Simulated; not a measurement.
Band offsets of GaP less AlP at a (10-10) junction, both in the wurtzite type (AlP and GaP held in this type, which need not be the stable form) on the lattice of AlP, plain interfaces, from a 4/4 superlattice relaxed at PBE. Every level ran on that geometry; hybrids on coarser meshes.

Methods: PBE (plane waves to 420 eV, PAW); HSE06 (plane waves to 420 eV, PAW). Geometries and values that name no level are of the first. Scalar-relativistic, without spin–orbit coupling; PBE gaps are too small against experiment. Its k-point mesh 6×4×1, Fermi–Dirac width 0.01 eV. HSE06 ran on meshes of its own (5×3×3, 4×3×1); its edges and gaps are taken over the mesh and over extra points off it, mostly where PBE has its edges.

```csv
level,valence offset (eV),conduction offset (eV),alignment
PBE,+0.46,–,–
"HSE06 edges, PBE line-up",___,___,___
HSE06,___,___,–
```

Some entries are withheld; supply them.


- HSE06 edges, PBE line-up, valence offset (eV): +0.51
- HSE06 edges, PBE line-up, conduction offset (eV): -0.13
- HSE06 edges, PBE line-up, alignment: type I
- HSE06, valence offset (eV): +0.51
- HSE06, conduction offset (eV): -0.13

Against the last row, PBE's valence offset differs by -0.05 eV (PBE less that row).
